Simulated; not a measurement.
A structure of rock-salt TaN (1 1 1) on rock-salt MgO (1 1 1) (film strained to the substrate, faces as cut) off equilibrium:

```xyz
19
Lattice="3.0078 0.0000 0.0752 1.5039 2.6048 0.0827 2.1542 1.3175 25.8479" Properties=species:S:1:pos:R:3 pbc="T T T"
Mg     2.3682     0.5286     1.3997
Mg     3.8551     1.4043     3.9807
Mg     2.3075     2.2461     6.4052
Mg     2.2431     0.4658     8.8400
Mg     3.6578     1.2716    11.3507
Mg     2.0129     2.0440    13.8007
O      2.3708     2.2850     2.7570
O      2.3305     0.5243     5.1574
O      3.7824     1.3580     7.6581
O      2.2039     2.1739    10.0857
O      2.1032     0.3678    12.4883
N      4.9644     3.7345    15.2051
N      4.8020     1.8985    17.8371
N      3.1531     2.6677    20.5661
N      4.5658     3.5055    23.3915
Ta     3.3824     2.8375    16.4526
Ta     4.6864     3.5294    19.2439
Ta     4.5883     1.7547    21.9523
Ta     3.0351     2.6480    24.5828
```

All values below come from PBE (plane waves to 420 eV, PAW). Spin–orbit coupling is left out; the runs are not spin-polarised. Its k-point mesh 12×12×1, Fermi–Dirac width 0.05 eV.

Task: What forces act on the atoms (eV/Å, in the order given), and what is the pressure?

Result: 
```csv
atom,Fx,Fy,Fz
Mg1,0.028,0.004,0.304
Mg2,-0.012,-0.010,0.140
Mg3,-0.027,-0.021,0.213
Mg4,-0.017,-0.017,-0.099
Mg5,-0.025,-0.019,-0.323
Mg6,0.059,0.018,-0.752
O7,0.001,-0.011,-0.748
O8,-0.008,-0.010,-0.153
O9,-0.027,-0.019,-0.032
O10,-0.039,-0.022,0.139
O11,-0.066,-0.042,0.616
N12,-0.258,0.023,0.335
N13,0.015,-0.065,0.026
N14,-0.090,-0.136,0.234
N15,0.064,0.111,-0.727
Ta16,0.103,-0.122,0.444
Ta17,0.169,0.298,-0.357
Ta18,0.116,0.149,0.439
Ta19,0.014,-0.108,0.299
```

Pressure: 1.60 GPa.
